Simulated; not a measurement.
The parent structure is GeS in the GeS type structure (space group Pnma, No. 62; a = 10.661 Å, b = 3.681 Å, c = 4.356 Å; layered, stacked along the Cartesian x axis).

Now apply this change: the layers are restacked (one layer a cell, next layer not shifted, start Pmn2_1; a/√3 is a third of the long diagonal of a hexagonal layer's cell, and shifts in brackets are in units of the in-plane vectors) and relaxed.

Levels (PAW): PBE-D3(BJ) (420 eV, no SOC); HSE06 (420 eV, scalar-relativistic without spin-orbit coupling); PBE+SOC (420 eV, noncollinear with spin-orbit coupling).

One geometry, relaxed with PBE-D3(BJ), under each level:

| level | band gap | electron mass |
|---|---|---|
| PBE-D3(BJ) | 1.04 eV | – |
| HSE06 | ? | – |
| PBE+SOC | 1.02 eV | 0.25 mₑ along a, 1.8 mₑ along b (the stacking axis of the restacked cell), 0.19 mₑ along c (off the special points) |

Give the withheld HSE06 results.


- HSE06, band gap: 1.56 eV

Single points use the geometry relaxed with PBE-D3(BJ). HSE06 was sampled on its mesh, a few special points and the semilocal edge points, so its gap is an upper bound. The spin-orbit shifts are approximate. Effective masses come from finite differences of ±0.01 Å⁻¹. Whether these cells are dynamically stable was not tested. The program warned that a D3 coordination switch lies within reach, so dispersion energies are less smooth here. k-point labels follow each cell's own Brillouin zone.
